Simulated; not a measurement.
Bond-angle distributions (per cent of the angles at each element, bins of 10°) of a relaxed model of amorphous W$_{24}$O$_{72}$ at 6.46 g/cm³. Method: PBE, scalar-relativistic without spin-orbit coupling (plane waves to 420 eV, PAW).

Preparation: random packing, a CHGNet melt and quench, and a DFT relaxation. O atoms were pushed apart under 1.9 Å during the dynamics, to hinder bonds among them. The hot cell started wider than the set density and was brought back towards it in steps. It is the lowest in DFT energy of 4 quenches. It is a model cell: composition and starting density were chosen by hand, and all elements were melted together. No dispersion term was used. Its density started from a set value of 6.46 and ended at 6.46 g/cm³. The simulated quench (nominally 150 K/ps over its main leg) is rapid and tends to freeze in more defects than a deposited or slowly cooled glass has. One small periodic cell is one sample of the glass; other quenches scatter about these values. The volume was held where the preparation left it and the shape relaxed, at a PBE pressure of 1.4 GPa. Stress components on the final sampling reach 2.1 GPa. Cycles of charging lowered its energy after that relaxation.

Neighbours within W-W 3.04 Å, W-O 2.62 Å, O-O 1.58 Å count as bonded. Two cations that share two anions don't count as bonded, nor two that share one unless they lie closer than W-W 2.95 Å.

```tsv
angle (°)	at W	at O
50-60	0	0
60-70	0	0
70-80	15	0
80-90	19	0
90-100	26	2
100-110	15	14
110-120	4	0
120-130	2	5
130-140	1	13
140-150	1	17
150-160	5	25
160-170	7	17
170-180	4	6
```

They go with these counts of neighbours within the cut-offs, cation contacts included: W mean 5.6, most often 6; O mean 1.9, most often 2.
